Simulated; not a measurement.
**By hand: energy of configuration A over configuration B**

Consider the energy of configuration A over configuration B. The value is E(A) − E(B).

A: a supercell of 64 sites of Al (fcc, Fm-3m) with one empty Al site amid 11 Al and the V; V on an Al site (11 Al at 2.72–2.80 Å); the closest two of these centres are 3.0 Å apart; spin state with PBE: no moments.

B: a supercell of 64 sites of Al (fcc, Fm-3m) with one empty Al site amid 12 Al; V on an Al site (12 Al at 2.78–2.83 Å); the closest two of these centres are 4.0 Å apart; spin state with PBE: no moments.

Setting: static, neutral cells (PAW) whose structures rest at the PBE level. The program runs with its default PAW set. Larger cells are relaxed from a start prepared with the learned potential CHGNet, on a coarser mesh till forces fall under 0.03 eV/Å, which some starts already meet. A dispersion term (D3(BJ), or D4 for r2SCAN) was computed beside these levels and is taken off wherever the name lacks it. Space groups of crystals are read within 0.01 Å. Cell A has symmetry Imm2 within 0.02 Å and got no random move, so less symmetric positions, which may lie lower, weren't tried. Cell B has symmetry I4mm within 0.02 Å and got no random move, so less symmetric positions, which may lie lower, weren't tried.

Total energies of the cells in eV, at zero smearing width. They compare only within one column; the weights balance every element.

```tsv
cell	atoms	weight	PBE
A: Al:2 V_Al	63	+1	-36237.46578
B: Al:2 V_Al	63	−1	-36237.79837
```

PBE: (-36237.46578) − (-36237.79837) = 0.333 eV.

What follows from the PBE value: With equal degeneracies and no entropy terms, the ratio of A to B in equilibrium is exp(−ΔE/k_BT) with ΔE = 0.333 eV: 2.5×10^-6 at 300 K and 0.021 at 1000 K.
